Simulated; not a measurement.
**hcp Zr (0 0 1) on cubic KTaO3 (1 1 1) (film strained to the substrate, started from cuts of the bulks and a machine-learned relaxation; slabs K6O18Ta5 and Zr12, which can lie off the formulas)**

A periodic stack without vacuum, hcp Zr (0 0 1) on cubic KTaO3 (1 1 1) (film strained to the substrate, started from cuts of the bulks and a machine-learned relaxation; slabs K6O18Ta5 and Zr12, which can lie off the formulas): substrate slab K6O18Ta5, film Zr12, surface cells [[1, -1], [0, 1]] and [[2, 1], [-1, 1]], film strained by +1.7 and +1.7 %, outermost planes KO3/KO3 and Zr/Zr as cut, which need not be the usual terminations and can put a slab off its formula.

The start was prepared with a machine-learned potential, and the result is one local minimum, with the in-plane cell held and forces under 0.04 eV/Å; the film can end far from its bulk form.

Calculation: PBE (plane waves to 420 eV, PAW). No spin–orbit coupling; the runs are not spin-polarised; PBE gaps are too small against experiment. Its k-point mesh 5×5×1, Fermi–Dirac width 0.05 eV.

```
Item                                                                                       Result
--------------------------------------------------------------------------------  ---------------
interface area                                                                            28.1 Å²
period                                                                                    23.76 Å
heights between the nearest atoms of the two slabs at the two interfaces          0.34 and 1.10 Å
K–Zr contacts across the interfaces within 1.22 times the sum of covalent radii   16, mean 3.80 Å
O–Zr contacts across the interfaces within 1.22 times the sum of covalent radii   11, mean 2.13 Å
Ta–Zr contacts across the interfaces within 1.22 times the sum of covalent radii   6, mean 3.85 Å
```

```yaml
crystal:
  lattice:
    - [5.68519, 0.00105, 0.27231]
    - [-2.84163, 4.92842, -0.17563]
    - [0.17735, 2.27490, 23.77694]
  atoms:
    - { symbol: K, position: [0.62337, 0.07401, 0.04667] }
    - { symbol: O, position: [0.64401, 0.59589, 0.03406] }
    - { symbol: O, position: [0.11432, 0.06467, 0.03417] }
    - { symbol: O, position: [0.11736, 0.59381, 0.03140] }
    - { symbol: K, position: [0.24852, 0.37131, 0.13765] }
    - { symbol: Ta, position: [0.93441, 0.72385, 0.09294] }
    - { symbol: O, position: [0.24865, 0.87060, 0.13730] }
    - { symbol: O, position: [0.74911, 0.37084, 0.13698] }
    - { symbol: O, position: [0.74940, 0.87011, 0.13835] }
    - { symbol: K, position: [0.87140, 0.66305, 0.23682] }
    - { symbol: Ta, position: [0.55853, 0.01540, 0.18942] }
    - { symbol: O, position: [0.87144, 0.16451, 0.23691] }
    - { symbol: O, position: [0.37141, 0.66339, 0.23696] }
    - { symbol: O, position: [0.37171, 0.16433, 0.23674] }
    - { symbol: K, position: [0.49665, 0.95669, 0.33349] }
    - { symbol: Ta, position: [0.18108, 0.30722, 0.28483] }
    - { symbol: O, position: [0.49338, 0.45462, 0.33715] }
    - { symbol: O, position: [0.99339, 0.95313, 0.33552] }
    - { symbol: O, position: [0.99572, 0.45755, 0.33620] }
    - { symbol: K, position: [0.12518, 0.25170, 0.43393] }
    - { symbol: Ta, position: [0.80343, 0.59809, 0.38079] }
    - { symbol: O, position: [0.12317, 0.75905, 0.43539] }
    - { symbol: O, position: [0.63187, 0.25064, 0.43583] }
    - { symbol: O, position: [0.63929, 0.76282, 0.43692] }
    - { symbol: K, position: [0.76263, 0.56616, 0.52417] }
    - { symbol: Ta, position: [0.41933, 0.88260, 0.47804] }
    - { symbol: O, position: [0.79817, 0.95228, 0.59696] }
    - { symbol: O, position: [0.27228, 0.55406, 0.53400] }
    - { symbol: O, position: [0.37767, 0.05829, 0.54330] }
    - { symbol: Zr, position: [0.77049, 0.63280, 0.65546] }
    - { symbol: Zr, position: [0.12405, 0.32524, 0.61113] }
    - { symbol: Zr, position: [0.46308, 0.99407, 0.62430] }
    - { symbol: Zr, position: [0.67576, 0.24603, 0.76850] }
    - { symbol: Zr, position: [0.09661, 0.02024, 0.73228] }
    - { symbol: Zr, position: [0.31999, 0.61829, 0.73019] }
    - { symbol: Zr, position: [0.64831, 0.71922, 0.85765] }
    - { symbol: Zr, position: [0.14935, 0.21524, 0.85885] }
    - { symbol: Zr, position: [0.14578, 0.71870, 0.83892] }
    - { symbol: Zr, position: [0.62664, 0.19467, 0.90298] }
    - { symbol: Zr, position: [0.98891, 0.77820, 0.96494] }
    - { symbol: Zr, position: [0.31772, 0.43264, 0.98526] }
```
